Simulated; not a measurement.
Starting geometry of a relaxation of a model of amorphous Si27N38 on silicon (001), as a machine-learned potential (CHGNet) left it. It is a model cell: composition and starting density were chosen by hand.

```yaml
crystal:
  lattice:
    - [7.73575, 0.00000, 0.00000]
    - [0.00000, 7.73575, 0.00000]
    - [0.00000, 0.00000, 25.70011]
  atoms:
    - { symbol: Si, position: [0.20921, 0.97636, 0.00186] }
    - { symbol: Si, position: [0.26893, 0.56199, 0.00725] }
    - { symbol: Si, position: [0.79165, 0.02367, 0.01861] }
    - { symbol: Si, position: [0.78552, 0.45156, 0.01110] }
    - { symbol: Si, position: [0.02691, 0.00036, 0.07171] }
    - { symbol: Si, position: [0.02280, 0.49648, 0.06403] }
    - { symbol: Si, position: [0.54039, 0.00914, 0.06724] }
    - { symbol: Si, position: [0.51247, 0.52214, 0.05889] }
    - { symbol: Si, position: [0.02202, 0.25686, 0.11982] }
    - { symbol: Si, position: [0.00793, 0.74231, 0.11769] }
    - { symbol: Si, position: [0.51206, 0.26780, 0.11476] }
    - { symbol: Si, position: [0.51495, 0.75671, 0.11674] }
    - { symbol: Si, position: [0.26986, 0.26273, 0.17158] }
    - { symbol: Si, position: [0.25898, 0.75763, 0.16790] }
    - { symbol: Si, position: [0.76028, 0.25133, 0.16986] }
    - { symbol: Si, position: [0.75857, 0.74657, 0.17099] }
    - { symbol: Si, position: [0.25507, 0.00608, 0.22070] }
    - { symbol: Si, position: [0.25168, 0.52066, 0.22508] }
    - { symbol: Si, position: [0.75533, 0.99752, 0.22284] }
    - { symbol: Si, position: [0.76639, 0.49689, 0.22405] }
    - { symbol: Si, position: [0.00775, 0.99308, 0.27503] }
    - { symbol: Si, position: [0.00713, 0.49406, 0.27744] }
    - { symbol: Si, position: [0.49780, 0.99657, 0.27367] }
    - { symbol: Si, position: [0.58519, 0.48676, 0.29489] }
    - { symbol: Si, position: [0.01181, 0.23687, 0.32801] }
    - { symbol: Si, position: [0.00940, 0.74340, 0.32986] }
    - { symbol: Si, position: [0.50548, 0.22838, 0.33084] }
    - { symbol: Si, position: [0.42415, 0.75042, 0.31947] }
    - { symbol: Si, position: [0.25871, 0.26245, 0.38169] }
    - { symbol: Si, position: [0.23465, 0.76148, 0.38983] }
    - { symbol: Si, position: [0.75755, 0.15515, 0.37089] }
    - { symbol: Si, position: [0.76874, 0.72808, 0.38126] }
    - { symbol: Si, position: [0.25217, 0.02938, 0.43853] }
    - { symbol: Si, position: [0.18155, 0.49890, 0.43428] }
    - { symbol: Si, position: [0.85265, 0.97433, 0.45932] }
    - { symbol: Si, position: [0.80898, 0.59368, 0.46393] }
    - { symbol: Si, position: [0.96207, 0.23608, 0.61538] }
    - { symbol: Si, position: [0.15043, 0.03444, 0.65944] }
    - { symbol: Si, position: [0.48568, 0.98250, 0.85804] }
    - { symbol: Si, position: [0.13638, 0.73294, 0.72902] }
    - { symbol: Si, position: [0.96493, 0.24702, 0.49578] }
    - { symbol: Si, position: [0.35161, 0.26470, 0.93476] }
    - { symbol: Si, position: [0.59306, 0.85743, 0.75079] }
    - { symbol: Si, position: [0.91450, 0.07801, 0.84773] }
    - { symbol: Si, position: [0.63343, 0.53395, 0.84302] }
    - { symbol: Si, position: [0.59534, 0.84207, 0.97380] }
    - { symbol: Si, position: [0.47207, 0.64908, 0.91166] }
    - { symbol: Si, position: [0.25098, 0.06695, 0.77495] }
    - { symbol: Si, position: [0.46005, 0.84968, 0.60875] }
    - { symbol: Si, position: [0.54632, 0.46993, 0.56671] }
    - { symbol: Si, position: [0.79248, 0.55574, 0.73124] }
    - { symbol: Si, position: [0.90319, 0.48678, 0.87400] }
    - { symbol: Si, position: [0.27300, 0.13540, 0.55555] }
    - { symbol: Si, position: [0.77137, 0.45883, 0.62212] }
    - { symbol: Si, position: [0.15513, 0.37814, 0.71283] }
    - { symbol: Si, position: [0.97655, 0.71152, 0.95013] }
    - { symbol: Si, position: [0.15974, 0.78439, 0.84590] }
    - { symbol: Si, position: [0.82411, 0.82770, 0.65553] }
    - { symbol: Si, position: [0.46850, 0.59417, 0.67142] }
    - { symbol: Si, position: [0.08277, 0.43827, 0.80174] }
    - { symbol: Si, position: [0.56990, 0.10154, 0.52655] }
    - { symbol: Si, position: [0.97418, 0.26090, 0.95126] }
    - { symbol: Si, position: [0.74496, 0.75172, 0.54682] }
    - { symbol: N, position: [0.79961, 0.22562, 0.99307] }
    - { symbol: N, position: [0.64943, 0.46951, 0.68427] }
    - { symbol: N, position: [0.74642, 0.94718, 0.40115] }
    - { symbol: N, position: [0.61618, 0.92443, 0.56824] }
    - { symbol: N, position: [0.95337, 0.41131, 0.74545] }
    - { symbol: N, position: [0.26610, 0.57337, 0.69894] }
    - { symbol: N, position: [0.75662, 0.14717, 0.49524] }
    - { symbol: N, position: [0.39361, 0.58095, 0.27274] }
    - { symbol: N, position: [0.90873, 0.49161, 0.95037] }
    - { symbol: N, position: [0.07089, 0.22755, 0.55575] }
    - { symbol: N, position: [0.57534, 0.82881, 0.67823] }
    - { symbol: N, position: [0.14517, 0.25857, 0.65783] }
    - { symbol: N, position: [0.64966, 0.65851, 0.77648] }
    - { symbol: N, position: [0.93099, 0.01607, 0.64137] }
    - { symbol: N, position: [0.04680, 0.07651, 0.45911] }
    - { symbol: N, position: [0.43243, 0.97135, 0.00722] }
    - { symbol: N, position: [0.16925, 0.16672, 0.96510] }
    - { symbol: N, position: [0.35957, 0.80273, 0.87611] }
    - { symbol: N, position: [0.98059, 0.44799, 0.46898] }
    - { symbol: N, position: [0.33674, 0.48378, 0.94450] }
    - { symbol: N, position: [0.36757, 0.04176, 0.49873] }
    - { symbol: N, position: [0.46013, 0.98393, 0.78770] }
    - { symbol: N, position: [0.60609, 0.64850, 0.34430] }
    - { symbol: N, position: [0.95327, 0.25561, 0.88387] }
    - { symbol: N, position: [0.63437, 0.57945, 0.51429] }
    - { symbol: N, position: [0.16800, 0.76412, 0.98127] }
    - { symbol: N, position: [0.20345, 0.94496, 0.71815] }
    - { symbol: N, position: [0.83201, 0.67986, 0.60551] }
    - { symbol: N, position: [0.10865, 0.99271, 0.82296] }
    - { symbol: N, position: [0.23777, 0.28809, 0.76980] }
    - { symbol: N, position: [0.42332, 0.17004, 0.88136] }
    - { symbol: N, position: [0.42802, 0.62715, 0.60491] }
    - { symbol: N, position: [0.45958, 0.26647, 0.56196] }
    - { symbol: N, position: [0.91906, 0.73087, 0.70813] }
    - { symbol: N, position: [0.01425, 0.68913, 0.88504] }
    - { symbol: N, position: [0.28471, 0.98016, 0.60794] }
    - { symbol: N, position: [0.15940, 0.65766, 0.79157] }
    - { symbol: N, position: [0.87811, 0.78793, 0.49561] }
```

Computed with PBE, scalar-relativistic without spin-orbit coupling (plane waves to 420 eV, PAW). Sampling: a 2×2×1 Γ-centred mesh; Fermi-Dirac width 0.05 eV; no spin polarisation. The cell may change along c alone.

Cut-offs for bonds: Si-Si 2.60 Å, Si-N 2.04 Å, N-N 1.70 Å. Two cations that share two anions don't count as bonded, nor two that share one unless they lie closer than Si-Si 2.38 Å.

Problem. What does the relaxation do?

Solution. The energy falls by 57 meV/atom in 32 steps, and the largest force component goes from 1.68 to 0.030 eV/Å. The run converged. The volume changes by +1.2 %, to 1556.7 Å³ (the energy change holds a step of up to some meV/atom where a fresh plane-wave basis is taken at the new cell). Stress components of up to 1.4 GPa stay. Mean coordination at one set of cut-offs (Si-Si bonds count as well as Si-N; crystal and film together): Si 3.86 to 3.89, N 3.03 to 2.97. A later run seeded with moments kept them.

Problem. Which 12 atoms move most, and how (Å, apart from the cell's own change and a common shift)?

Solution. 
```csv
atom,dx,dy,dz
Si43,0.66,0.34,0.97
Si46,0.76,0.03,-0.90
N79,-0.61,0.82,0.04
Si42,-0.27,-0.33,0.47
N80,-0.57,-0.11,-0.11
Si39,-0.14,-0.09,0.55
N85,0.14,-0.03,0.54
N87,-0.50,-0.15,-0.09
Si62,-0.50,-0.01,-0.12
Si7,-0.45,0.23,-0.11
Si52,0.03,-0.26,-0.42
Si31,0.21,-0.27,-0.36
```
